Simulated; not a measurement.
The complex Ru vacancy + Sc on the Ru site in hcp Ru (the Ru site; Ru 2.66 Å away) and its isolated parts, neutral cells.

Computed with PBE, PAW (plane waves to 420 eV). Set-up: 48-site cell; 4×4×4 shifted k-points; not converged in cell size; the relaxation kept the symmetry of the starting site; flagged in the runs: for some of the defects a host that isn't quite at rest in this cell.

```json
[
 {"defect": "Ru vacancy", "charge": "0", "E_f, elements as references (eV)": "2.78"},
 {"defect": "Sc on the Ru site", "charge": "0", "E_f, elements as references (eV)": "-0.09"},
 {"defect": "Ru vacancy + Sc on the Ru site [started at the Ru site; Ru 2.66 Å away]", "charge": "0", "E_f, elements as references (eV)": "2.22"}
]
```

Binding energy, the parts less the complex: 2.78 + -0.09 − (2.22) = 0.47 eV, bound.
